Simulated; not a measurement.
Base system: Cr in the bcc (W type) structure (space group Im-3m, No. 229; not spin-polarised; relaxed with 0.1 eV smearing).

```xyz
1
Lattice="-1.4243 1.4243 1.4243 1.4243 -1.4243 1.4243 1.4243 1.4243 -1.4243" Properties=species:S:1:pos:R:3 pbc="T T T"
Cr     0.0000     0.0000     0.0000
```

Cartesian axes are those of the cell as printed.

The values are results of PBE/PAW, scalar-relativistic without spin-orbit coupling, not measurements.

For the base:

The shortest interatomic distance comes out as 2.467 Å.

The change: the cell is compressed by 5.41 % along y with no lateral relaxation, atoms relaxed at fixed cell.

Q: Estimate the effect on the shortest interatomic distance.

A: The shortest interatomic distance decreases by 0.044 Å (2.467 Å → 2.423 Å).

Q: Estimate the effect on the stress.

A: The stress (xx, yy, zz, yz, xz, xy; compression positive) amounts to (9.2, 31.5, 9.2, 0.0, 0.0, 0.0) GPa.

Q: Estimate the effect on the energy relative to the base.

A: The energy increases by 58 meV/atom.

The cells carry an imposed strain or load. Stability against distortions was not tested. Starting moments died away, wholly or in part, for the base; another magnetic solution may exist. All final runs are without spin polarisation. Real Cr is antiferromagnetic at low temperature and ambient pressure, an order that this cell doesn't hold.
